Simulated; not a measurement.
**Mg, response to strain**

The reference is Mg in the hcp (Mg type) structure (space group P6_3/mmc, No. 194; a = 3.195 Å, c = 5.197 Å; relaxed with 0.1 eV smearing). Axes: x lies along a and z along c of the hexagonal cell.

Strains are applied to the cell and any free atomic positions relax; under biaxial strain the out-of-plane vector relaxes too.

The values are results of DFT with PBE, PAW potentials and a 420 eV plane-wave cutoff, spin-orbit coupling left out, not measurements.

Candidates:
(a) biaxial strain +2.00 %, plane normal [001], relaxed out of plane
(b) biaxial strain +1.00 %, plane normal [001], relaxed out of plane
(c) biaxial strain +3.00 %, plane normal [001], relaxed out of plane
(d) biaxial strain −1.00 %, plane normal [001], relaxed out of plane
(e) biaxial strain −2.50 %, plane normal [001], relaxed out of plane

Q: Order them by out-of-plane strain, highest first.

A: (e) biaxial strain −2.50 %, plane normal [001], relaxed out of plane (+1.38 %), (d) biaxial strain −1.00 %, plane normal [001], relaxed out of plane (+0.57 %), (b) biaxial strain +1.00 %, plane normal [001], relaxed out of plane (-0.63 %), (a) biaxial strain +2.00 %, plane normal [001], relaxed out of plane (-1.29 %), (c) biaxial strain +3.00 %, plane normal [001], relaxed out of plane (-1.94 %)

No phonon test of stability was made.
